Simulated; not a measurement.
**VBiO4 with two functionals, pressure 22.5 GPa**

Start from VBiO4 (space group I4_1/a, No. 88; a = 5.166 Å, c = 11.779 Å).

(Cell as relaxed with PBE.)

Levels (PAW): PBE (420 eV, no SOC); r2SCAN (500 eV, spin-orbit coupling left out).

Each level relaxes its own structure.

| base | PBE | r2SCAN |
|---|---|---|
| volume per atom | 13.10 Å³ | 12.70 Å³ |
| lattice parameter a | 5.166 Å | 5.121 Å |
| band gap | 2.25 eV | 2.46 eV |

It is then changed as follows: cell and atoms relaxed at a pressure of 22.5 GPa.

| quantity | PBE | r2SCAN |
|---|---|---|
| lattice parameter a | 4.975 Å | 4.948 Å |
| c/a ratio | 2.230 | 2.224 |

PBE's lattice parameter a lies 0.0276 Å above r2SCAN's (0.6 %); PBE's c/a ratio lies 0.006 above r2SCAN's. Neither level is exact; r2SCAN is the comparison here, not a measurement.

With Bi present, leaving out spin-orbit coupling can change the band edges. Load acts through the strain it causes; cell and atoms are relaxed under it. Stability against distortions was not tested. Competing high-pressure phases were not computed. Seeded moments were not kept for the base. All final runs are without spin polarisation.
